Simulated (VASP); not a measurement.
# SnTe: energy against volume

SnTe (rock salt, Fm-3m, 32.836 Å³/atom and stress up to 0.12 GPa in the relaxed cell, cube axes along x, y and z) under an equal strain ε along all three axes. PBE in VASP (plane waves, PAW), 480 eV, 8×8×8 Γ-centred mesh, Gaussian smearing 0.05 eV; ions are relaxed, or left where forces stay under 0.02 eV/Å, within the symmetry of each cell.

Here V stands for volume and E for E less E0.

| volume (Å³/atom) | E less E0 (meV/atom) | pressure (GPa) |
|---|---|---|
| 30.905 | 17.43 | 2.92 |
| 31.381 | 9.94 | 2.13 |
| 31.861 | 4.65 | 1.41 |
| 32.346 | 1.37 | 0.74 |
| 32.836 | 0.00 | 0.12 |
| 33.331 | 0.44 | -0.46 |
| 33.831 | 2.69 | -1.02 |
| 34.336 | 6.66 | -1.53 |
| 34.846 | 12.27 | -2.02 |
| 35.881 | ? | ? |

Taking the third-order Birch-Murnaghan form, a cubic in V^(-2/3) for E over the 9 complete rows: With u = V^(-2/3) - 0.0976, the rows have u = 0.0039424, 0.0029130, 0.0019009, 0.0009038, -0.0000786, -0.0010466, -0.0020002, -0.0029399, -0.0038658. Least squares gives E = 0.014 + 600.0·u + 970881·u² - 966205·u³. Residuals (row less fit): 0.020, -0.036, -0.006, 0.021, 0.027, -0.011, -0.016, -0.006, 0.010; standard error 0.026 (degrees of freedom: 5). Its minimum lies at u = -0.0003089, so V0 = (0.0972911)^(-3/2) = 32.95. There d²E/du² = 1944000, so B0 = (4/9) × 32.95^(-7/3) × 1944000 × 0.160218 = 39.8 GPa (the last factor turns the table's units into GPa).

Q: Estimate the missing E (V = 35.881); what did the run itself give?

A: u = -0.0056771, so E = 0.014 + 600.0 × (-0.0056771) + 970881 × (-0.0056771)² - 966205 × (-0.0056771)³ = 28.076 meV/atom. The calculation gives 28.07 meV/atom, 0.006 meV/atom below the prediction (0.0 % of the range of E in the table). The row lies outside the fitted rows, so this is an extrapolation. From the scatter of the fitted rows alone, a prediction at this place has a standard error of 0.106 meV/atom, so the miss is 0.1 times that.

This level leaves no gap over 0.05 eV at strain -1.00, -0.50, 0.00 %. Spin-orbit coupling is left out, which can shift these values for the heavy elements here. Other structures, which can take over under pressure, weren't tried. The same form fitted to the pressure column gives B0' = 4.2. SnTe stands in this structure, which distorts at low temperature. Rows are the converged runs of the series near zero and its far end; series whose fitted rows scatter by over a few per cent of the range, as at a crossing or softening among them, aren't shown in this form.
